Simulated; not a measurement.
Amorphous cells of Hf, O (some with H): the gap between the highest filled and lowest empty level at the zone centre, by PBE and by a single point of r2SCAN on the same geometry (PBE, scalar-relativistic without spin-orbit coupling (plane waves to 420 eV, PAW); r2SCAN at 500 eV). The networks come from melt-quench runs on the CHGNet potential at compositions and starting densities chosen by hand, with anions pushed apart in the CHGNet dynamics, and DFT then relaxed them. The cells are small and were quenched far faster than real films, so single cells scatter. Defect or tail levels can set these gaps. The rows are the first to finish with both values and no moments.

```csv
cell,PBE gap x (eV),r2SCAN gap y (eV)
"A (Hf18O34, 9.27 g/cm3)",0.66,0.80
"B (Hf18O35, 9.13 g/cm3)",1.27,withheld
"C (Hf18O36, 8.68 g/cm3)",3.73,4.20
"D (Hf20O40, 8.26 g/cm3)",3.90,4.36
"E (Hf18O37H2, 8.75 g/cm3)",3.92,4.38
"F (Hf32O64, 8.52 g/cm3)",4.00,4.46
```

Problem. Fit a straight line through the 5 full rows and predict the withheld value for B (Hf18O35, 9.13 g/cm3).

Solution. Means: x = 3.242, y = 3.640. Slope = Σ(Δx Δy) / Σ(Δx²) = 9.203 / 8.372 = 1.1; the r.m.s. residual is 0.012. Prediction: 3.640 + 1.1 × (1.27 − 3.242) = 1.47. The run gave 1.46, 0.01 below the line.
